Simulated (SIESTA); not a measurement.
A relaxation of the atoms of rock-salt SrO (2 atoms in the cell; I4mm only at the displaced start, from which the atoms return to the rock-salt positions) with SIESTA.

Computed with GGA PBEsol, numerical atomic orbitals DZP, PseudoDojo PBEsol standard norm-conserving potentials (rewritten from UPF to PSML) (SIESTA).

The change in words: one atom moved by 0.15 angstrom; MD.TypeOfRun: default → CG; MD.Steps: default → 40; MD.MaxForceTol: default → 0.005 eV/Ang. Reference geometry:
```
SrO
1.0
    0.00000     2.56710     2.56710
    2.56710     0.00000     2.56710
    2.56710     2.56710     0.00000
Sr O
1 1
Direct
  0.00000   0.00000   0.00000
  0.50000   0.50000   0.50000
```

Reference input (self-consistent single point, DFT, GGA PBEsol, numerical atomic orbitals DZP, PseudoDojo PBEsol standard norm-conserving potentials (rewritten from UPF to PSML)): XC.functional = GGA; XC.authors = PBEsol; potentials = PseudoDojo PBEsol standard; PAO.BasisSize = DZP; PAO.EnergyShift = 0.01 Ry; MeshCutoff = 300 Ry; kgrid.MonkhorstPack = 8 8 8; OccupationFunction = FD; ElectronicTemperature = 0.05 eV; MaxSCFIterations = 150; SCF.Mixer.Method = Broyden; SCF.Mixer.Weight = 0.1. This run's input differs from it in these lines:

```diff
@@ -18,3 +18,3 @@
 %block AtomicCoordinatesAndAtomicSpecies
-     0.000000000    0.000000000    0.000000000  1
+    -0.000000000   -0.000000000    0.041317659  1
      0.707106710    0.707106710    0.707106710  2
@@ -41,2 +41,5 @@
 Diag.ParallelOverK           true
+MD.TypeOfRun                 CG
+MD.Steps                     40
+MD.MaxForceTol               0.005 eV/Ang
 WriteForces                  true
```

Output (repeated stretches shortened):

```
        iscf     Eharris(eV)        E_KS(eV)     FreeEng(eV)     dDmax    Ef(eV) dHmax(eV)
   scf:    1    -1363.788617    -1376.718839    -1376.718839  1.067539 -7.005460 11.609277
   scf:    2    -1379.524354    -1378.203089    -1378.203089  0.157857 -7.366580  8.273555
   scf:    3    -1380.029460    -1379.767733    -1379.767733  0.529697 -5.435720  0.819974
   scf:    4    -1379.798592    -1379.789334    -1379.789334  0.048478 -5.465087  0.762440
   scf:    5    -1379.813650    -1379.802877    -1379.802877  0.050048 -6.090838  0.088701
   [... 4 lines left out ...]
   scf:   10    -1379.803218    -1379.803218    -1379.803218  0.000097 -6.068849  0.002363
   scf:   11    -1379.803218    -1379.803218    -1379.803218  0.000056 -6.068163  0.001728
   scf:   12    -1379.803218    -1379.803218    -1379.803218  0.000060 -6.067832  0.001174
   scf:   13    -1379.803218    -1379.803218    -1379.803218  0.000038 -6.067640  0.000789
SCF Convergence by DM+H criterion
max |DM_out - DM_in|         :     0.0000378210
max |H_out - H_in|      (eV) :     0.0007885929
SCF cycle converged after 13 iterations

Using DM_out to compute the final energy and forces

siesta: E_KS(eV) =            -1379.8032

siesta: E_KS - E_eggbox =     -1379.8032

siesta: Atomic forces (eV/Ang):
     1    0.000051    0.000051   -0.764160
     2   -0.000056   -0.000056    0.769082
   Tot   -0.000005   -0.000005    0.004922
   Max    0.769082
   Res    0.442611    sqrt( Sum f_i^2 / 3N )
   Max    0.769082    constrained

Stress tensor Voigt[x,y,z,yz,xz,xy] (kbar):      -60.79      -60.79      -96.61       -0.06       -0.06       -0.06
(Free)E + p*V (eV/cell)    -1378.2673
Target enthalpy (eV/cell)    -1379.8032

                        Begin CG opt. move =      3

   [... lines left out ...]
outcell: Cell volume (Ang**3)        :     33.8344
        iscf     Eharris(eV)        E_KS(eV)     FreeEng(eV)     dDmax    Ef(eV) dHmax(eV)
siesta: FreeEng =     -1379.858033
siesta: Cell volume =         33.834390 Ang**3
siesta:          65.32473978         65.29957927  kBar
   [... lines left out ...]
               2s      2s      2py     2pz     2px     2py     2pz     2px
               3Pdxy   3Pdyz   3Pdz2   3Pdxz   3Pdx2-y2
   2  6.972   1.753  -0.008   2.191   2.191   2.191  -0.453  -0.453  -0.453
              0.001   0.001   0.006   0.001   0.006

mulliken: Qtot =       16.000

Mulliken Atomic Populations:
Atom #   charge [q] valence [e]  Species
     1     0.972022    9.027978  Sr
     2    -0.972022    6.972022  O
 Total    -0.000000
```

The run converged. 

Summary of the result:
| Quantity | Result |
|---|---|
| Free energy E − TS | -1379.8580 eV |
| Top of the valence band (on the code's own zero) | -7.37 eV |
| Gap on the k-point mesh | 3.00 eV |
| Pressure | 6.53 GPa |
| Largest force (vector length) | 0.003 eV/Å |
| Relaxation steps | 4 |

The starting cell has typed, rounded lattice constants, without a prior relaxation at this level. Its lattice was rescaled by up to half a per cent. For this run, on top of that: one atom moved by 0.15 angstrom. Values carry the incompleteness of an atom-centred basis. The strontium basis here has no d functions, so the empty d states are missing from the conduction band and the gap is not reliable. Nor is the pressure at this fixed cell: it is too large to come from the small rescaling of the lattice, and mostly reflects the poor basis.
